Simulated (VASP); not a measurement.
**CaF2: energy against strain**

CaF2 (fluorite, Fm-3m, 13.516 Å³/atom and stress up to 0.27 GPa in the relaxed cell, cube axes along x, y and z) under an equal strain ε along x and y, with z held. r2SCAN in VASP (plane waves, PAW), 600 eV, 10×10×10 Γ-centred mesh, Gaussian smearing 0.05 eV; ions are relaxed, or left where forces stay under 0.02 eV/Å, within the symmetry of each cell.

Here s stands for strain and y for E less E0.

| strain (%) | E less E0 (meV/atom) |
|---|---|
| -3.00 | ? |
| -1.50 | 4.87 |
| -1.00 | 2.24 |
| -0.50 | 0.65 |
| 0.00 | 0.00 |
| 0.50 | 0.25 |
| 1.00 | 1.40 |
| 1.50 | 3.44 |

Question: Using a parabola, estimate the missing y at s = -3.00 from the other rows, showing the fit.

Answer: Least squares gives y = -0.014 - 0.4550·s + 1.8500·s². Residuals (row less fit): 0.039, -0.051, -0.026, 0.014, 0.029, 0.019, -0.026; standard error 0.041 (degrees of freedom: 4). Twice the quadratic coefficient over the volume, 2 × 1.8500 meV × 10⁴ × 0.1602 / 13.516 Å³, is the elastic constants 2(C11 + C12) = 439 ± 4 GPa (± standard error of the fit, which holds the terms cut off). At the withheld row, y = -0.014 - 0.4550 × (-3.0) + 1.8500 × (-3.0)² = 18.001 meV/atom. The calculation gives 19.09 meV/atom, 1.089 meV/atom above the prediction (5.7 % of the range of y in the table). The row lies outside the fitted rows, so this is an extrapolation. From the scatter of the fitted rows alone, a prediction at this place has a standard error of 0.158 meV/atom, so the miss is 6.9 times that.

A polynomial of degree 3 through the 12 other runs of the series gives 19.03 there, so most of the miss is curvature that the fit leaves out. Rows are the converged runs of the series near zero and its far end, less any whose ions stayed unrelaxed beside relaxed ones; series whose fitted rows scatter by over a few per cent of the range, as at a crossing or softening among them, aren't shown in this form. Most that stay on the fit to the last digits aren't either.
